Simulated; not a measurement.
A 65-atom cell of Si interstitial started as a split pair with Si in 3C silicon carbide, charge +2, off equilibrium (a step of a relaxation). All values below come from PBE, PAW (plane waves to 420 eV). 2×2×2 shifted k-points, no spin polarisation. The relaxation began from the geometry relaxed at the charge before, with small random moves. Other starts of this defect can end lower.

```
65
Lattice="8.760 0.000 0.000 0.000 0.000 -8.760 0.000 8.760 0.000" Properties=species:S:1:pos:R:3 pbc="T T T"
Si     0.047     2.231    -2.258
Si     2.356     2.359     0.047
Si     2.237     0.043    -2.259
C      1.125     3.301    -1.077
C      1.105     1.102    -3.326
C      3.305     1.122    -1.076
C      3.296     3.294    -3.273
Si     0.013     4.375     0.025
Si    -0.038     6.526    -2.257
Si     2.195     6.574     0.043
Si     2.213     4.397    -2.195
C      1.072     7.702    -1.079
C      1.104     5.478    -3.277
C      3.279     5.488    -1.078
C      3.287     7.663    -3.281
Si     0.000     0.000    -4.416
Si     0.014     2.229    -6.533
Si     2.220     2.216    -4.393
Si     2.230     0.009    -6.534
C      1.108     3.312    -5.450
C      1.256     1.254    -7.561
C      3.312     1.103    -5.453
C      3.361     3.357    -7.593
Si     0.008     4.384    -4.370
Si    -0.002     6.536    -6.527
Si     2.184     6.577    -4.379
Si     2.197     4.410    -6.532
C      1.095     7.673    -5.489
C      1.094     5.481    -7.651
C      3.280     5.486    -5.441
C      3.284     7.673    -7.651
Si     4.379     0.004     0.025
Si     4.400     2.212    -2.195
Si     6.561     2.197     0.040
Si     6.527    -0.053    -2.255
C      5.488     3.277    -1.080
C      5.481     1.098    -3.279
C      7.704     1.066    -1.080
C      7.667     3.283    -3.280
Si     4.387     4.382     0.013
Si     4.369     6.557    -2.195
Si     6.423     6.402     0.044
Si     6.556     4.364    -2.194
C      5.453     7.642    -1.075
C      5.475     5.472    -3.274
C      7.652     5.443    -1.077
C      7.662     7.657    -3.330
Si     4.384     0.002    -4.373
Si     4.414     2.192    -6.532
Si     6.584     2.180    -4.382
Si     6.537    -0.005    -6.543
C      5.489     3.277    -5.440
C      5.481     1.091    -7.656
C      7.673     1.092    -5.494
C      7.674     3.283    -7.651
Si     4.385     4.382    -4.367
Si     4.354     6.570    -6.535
Si     6.551     6.552    -4.394
Si     6.570     4.359    -6.526
C      5.455     7.662    -5.456
C      5.413     5.410    -7.594
C      7.664     5.454    -5.449
C      7.519     7.512    -7.561
Si     0.760     0.759    -0.415
Si    -0.749    -0.765    -0.432
```

### Question
Which atoms (counted from 1) feel the largest forces, and how much energy is released by the end of this relaxation?

### Answer

| atom | Fx | Fy | Fz | size (eV/Å) |
|---|---|---|---|---|
| Si34 | 0.25 | 0.01 | -0.03 | 0.25 |
| Si25 | -0.04 | 0.06 | -0.19 | 0.21 |
| Si32 | 0.02 | -0.05 | -0.20 | 0.20 |
| C21 | 0.01 | 0.02 | 0.20 | 0.20 |
| Si8 | -0.15 | 0.03 | -0.12 | 0.20 |
| Si33 | -0.05 | -0.15 | 0.10 | 0.19 |
| Si59 | 0.06 | -0.08 | -0.15 | 0.18 |
| Si10 | 0.09 | -0.12 | -0.09 | 0.17 |
| Si42 | -0.15 | 0.08 | 0.01 | 0.17 |
| Si9 | -0.15 | -0.01 | 0.05 | 0.16 |
| Si18 | -0.10 | -0.11 | 0.07 | 0.16 |
| Si11 | -0.03 | -0.01 | 0.15 | 0.15 |
| Si3 | 0.05 | 0.13 | 0.06 | 0.15 |
| Si51 | 0.13 | -0.06 | 0.02 | 0.15 |
| Si65 | -0.12 | 0.05 | 0.05 | 0.14 |
| Si43 | 0.12 | -0.01 | 0.05 | 0.13 |
| Si17 | -0.05 | -0.06 | -0.09 | 0.12 |
| Si24 | -0.09 | -0.08 | 0.02 | 0.12 |
| Si41 | -0.04 | 0.00 | 0.11 | 0.11 |
| Si64 | -0.02 | 0.03 | -0.10 | 0.11 |
| Si2 | 0.09 | -0.05 | -0.01 | 0.11 |
| Si26 | 0.02 | 0.10 | -0.02 | 0.10 |
| Si16 | 0.05 | 0.04 | 0.07 | 0.10 |
| Si19 | -0.06 | 0.04 | -0.05 | 0.09 |
| Si49 | -0.04 | 0.07 | -0.03 | 0.09 |
| Si35 | 0.05 | 0.05 | 0.05 | 0.09 |
| Si40 | -0.06 | 0.06 | 0.03 | 0.08 |
| C38 | -0.08 | 0.00 | 0.00 | 0.08 |
| Si1 | 0.04 | 0.05 | 0.04 | 0.08 |
| C12 | 0.03 | -0.05 | -0.05 | 0.07 |
| Si57 | 0.07 | -0.01 | -0.01 | 0.07 |
| C46 | 0.01 | 0.06 | -0.03 | 0.07 |
| C44 | 0.05 | -0.04 | 0.03 | 0.07 |
| Si27 | 0.04 | 0.00 | -0.05 | 0.06 |
| C4 | 0.00 | 0.06 | -0.02 | 0.06 |
| C39 | 0.00 | 0.02 | -0.06 | 0.06 |
| Si58 | 0.04 | 0.01 | 0.04 | 0.06 |
| C53 | -0.04 | 0.00 | 0.04 | 0.05 |
| C28 | 0.02 | -0.04 | 0.03 | 0.05 |
| C6 | 0.04 | -0.01 | -0.03 | 0.05 |
| C47 | 0.01 | -0.01 | 0.05 | 0.05 |
| C13 | 0.01 | 0.01 | -0.04 | 0.05 |
| C63 | 0.04 | 0.00 | 0.03 | 0.05 |
| C5 | 0.02 | 0.01 | -0.04 | 0.04 |
| C15 | 0.01 | -0.02 | -0.04 | 0.04 |
| Si50 | 0.02 | 0.00 | 0.04 | 0.04 |
| C31 | -0.01 | 0.03 | 0.03 | 0.04 |
| C29 | -0.01 | 0.00 | 0.04 | 0.04 |
| C36 | -0.02 | 0.02 | -0.02 | 0.03 |
| C55 | -0.02 | 0.00 | 0.02 | 0.03 |
| C61 | -0.01 | -0.03 | 0.01 | 0.03 |
| C7 | 0.00 | 0.01 | -0.03 | 0.03 |
| C52 | -0.02 | 0.01 | 0.02 | 0.03 |
| C54 | -0.01 | -0.02 | 0.01 | 0.03 |
| C22 | 0.02 | 0.01 | 0.01 | 0.03 |
| C37 | 0.02 | 0.00 | -0.01 | 0.02 |
| Si56 | 0.02 | 0.00 | -0.01 | 0.02 |
| C14 | -0.02 | -0.01 | 0.00 | 0.02 |
| C23 | -0.02 | -0.01 | 0.00 | 0.02 |
| C45 | -0.02 | 0.00 | 0.00 | 0.02 |
| Si48 | -0.01 | -0.01 | 0.02 | 0.02 |
| C30 | 0.00 | -0.01 | 0.01 | 0.02 |
| C62 | -0.01 | 0.00 | 0.02 | 0.02 |
| C60 | 0.00 | 0.00 | 0.01 | 0.01 |
| C20 | 0.00 | 0.00 | -0.01 | 0.01 |
Relaxation lowers the energy by 0.015 eV.
